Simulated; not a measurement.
An input (PBEsol, scalar-relativistic without spin-orbit coupling):

Input:
```yaml
crystal:
  lattice:
    - [-3.440475217, 3.440475217, 3.440475217]
    - [3.440475217, -3.440475217, 3.440475217]
    - [3.440475217, 3.440475217, -3.440475217]
  atoms:
    - { symbol: As, position: [0, 0.25, 0.5] }
    - { symbol: As, position: [0.25, 0.5, 0] }
    - { symbol: As, position: [0.5, 0, 0.25] }
    - { symbol: As, position: [0.25, 0.25, 0.25] }
basis: { ecutwfc: 420, ecutrho_ratio: 4, xc_grid: 2, fft_grid_basis: typed }
kpoints: { mp_grid: { grid: [10, 10, 10] } }
hamiltonian:
  xc: pbesol
  dispersion: none
  pseudopotentials: { kind: paw }
scf: { occupations: { method: fermi_dirac, width: 0.05 } }
relax: { f_tol: 0.01, max_steps: 60, cell: { stress_tol: 0.02, p_target: 0.7 } }
output: { forces: true, stress: true }
checkpoint: { write: state.ck, write_every: 1000 }
```

Which symmetry and how many k-points will the program report, and about how many plane waves at Γ?

Space group I4132 (ITA 214) with 24 operations, k-points 47 of 1000, and 3151 plane waves at Γ.

Load acts through the strain it causes; cell and atoms are relaxed under it. No phonon test of stability was made. The cell was made from As (space group I4_132, No. 214; a hypothetical phase, not in the database extracts checked) by this change: pressure 0.7 GPa.
